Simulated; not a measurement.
Cell and atoms of amorphous zirconia (Zr₂₀O₄₀):

```
CELL_PARAMETERS angstrom
      8.93832     0.00000     0.00000
      0.00000     8.93832     0.00000
      0.00000     0.00000     8.93832
ATOMIC_POSITIONS crystal
  Zr 0.93759 0.45412 0.88169
  Zr 0.03060 0.19339 0.54875
  Zr 0.15527 0.98461 0.27597
  Zr 0.42956 0.32900 0.40093
  Zr 0.98319 0.81649 0.67389
  Zr 0.12669 0.57798 0.27256
  Zr 0.22132 0.21265 0.94763
  Zr 0.55012 0.06654 0.05133
  Zr 0.51258 0.70354 0.39279
  Zr 0.42355 0.51252 0.04037
  Zr 0.55650 0.30696 0.75188
  Zr 0.35429 0.98328 0.58440
  Zr 0.84925 0.50090 0.50650
  Zr 0.79839 0.74246 0.14945
  Zr 0.26219 0.83717 0.92435
  Zr 0.63475 0.73364 0.78413
  Zr 0.86845 0.07216 0.89674
  Zr 0.71281 0.05250 0.44115
  Zr 0.91449 0.28697 0.21560
  Zr 0.22154 0.54477 0.65748
  O  0.50419 0.85134 0.93582
  O  0.81043 0.27728 0.44290
  O  0.54903 0.85061 0.58725
  O  0.02609 0.41604 0.64749
  O  0.57732 0.16445 0.26892
  O  0.81139 0.85818 0.83300
  O  0.46339 0.27847 0.97216
  O  0.75657 0.40066 0.72563
  O  0.23300 0.43060 0.87885
  O  0.69469 0.84745 0.33583
  O  0.64533 0.11321 0.84553
  O  0.05725 0.65756 0.50273
  O  0.32218 0.07489 0.79027
  O  0.85919 0.04809 0.62917
  O  0.81144 0.28363 0.01566
  O  0.56576 0.63708 0.17812
  O  0.59660 0.49500 0.46144
  O  0.07053 0.93926 0.88006
  O  0.05800 0.64903 0.81227
  O  0.32681 0.38692 0.20227
  O  0.50775 0.54134 0.82605
  O  0.11921 0.96642 0.55452
  O  0.26552 0.67073 0.08468
  O  0.31847 0.56243 0.42515
  O  0.53793 0.15554 0.55657
  O  0.78069 0.61139 0.96265
  O  0.94746 0.07540 0.34691
  O  0.29277 0.77069 0.70560
  O  0.06937 0.14525 0.11299
  O  0.33909 0.86239 0.36890
  O  0.03031 0.79774 0.20911
  O  0.86005 0.56386 0.28436
  O  0.03081 0.21786 0.81549
  O  0.36162 0.36190 0.62368
  O  0.79093 0.69240 0.61271
  O  0.76245 0.97956 0.08886
  O  0.06248 0.37526 0.37714
  O  0.03766 0.45039 0.09424
  O  0.25667 0.15463 0.42714
  O  0.31486 0.01587 0.08956
```

Methods: PBE, scalar-relativistic without spin-orbit coupling; HSE06, scalar-relativistic without spin-orbit coupling. Neutral PBE cell, which sets geometry, pressure and energy: sampling: a 2×2×2 Γ-centred mesh; Fermi-Dirac width 0.02 eV; no spin polarisation. Exact exchange is cut at the faces of this 9 Å cell, which leaves hybrid gaps a finite-size error.

The cell was made by melting and quenching with the CHGNet potential and then relaxed with DFT. O atoms were pushed apart under 1.9 Å during the dynamics, to hinder bonds among them. It is the lowest in DFT energy of 2 quenches. It is a model cell: composition and starting density were chosen by hand, and all elements were melted together. No dispersion term was used. Its density started from a set value of 5.69 and ended at 5.73 g/cm³. The simulated quench (nominally 240 K/ps over its main leg) is rapid and tends to freeze in more defects than a deposited or slowly cooled glass has. One small periodic cell is one sample of the glass; other quenches scatter about these values. The volume was free in the relaxation, at fixed shape.

Q: Give the pressure, the energy against reference phases and the spacing of the highest filled and lowest empty levels.

A: 
```yaml
Pressure on a 2×2×2 Γ-centred mesh: 0.2 kbar
Largest force and stress component on that mesh (the relaxation ran on the zone centre alone): 0.13 eV/Å and 3.4 GPa
Energy relative to monoclinic ZrO2 (lowest mix at this level among the phases computed, not always the ambient ones): 17.1 kJ/mol of atoms
Level gap on a 2×2×2 Γ-centred mesh (PBE): 3.23 eV
Level gap at the zone centre (PBE): 3.36 eV
Level gap at the zone centre (HSE06): 4.89 eV
Distance between the nearest levels spread over more than a fifth of the atoms or a third of the atoms of their main element (six at least) (PBE, zone centre): 3.44 eV
```

Q: At PBE and the zone centre, how localised are the states just below and above the Fermi level (participation number: the atoms over which a state spreads)?

A: The highest filled state is spread over 10.5 atoms' worth, largest on O29, with weights by element (charge in smoothed Voronoi cells) O 0.95, Zr 0.05. The lowest empty state is spread over 18.2 atoms' worth, largest on Zr3, with weights by element (charge in smoothed Voronoi cells) Zr 0.65, O 0.35.

At PBE the levels at the filled edge of the gap are localised (band-tail or defect states).

Neighbours within Zr-Zr 3.41 Å, Zr-O 2.76 Å, O-O 1.58 Å count as bonded. Two cations that share two anions don't count as bonded, nor two that share one unless they lie closer than Zr-Zr 3.32 Å.
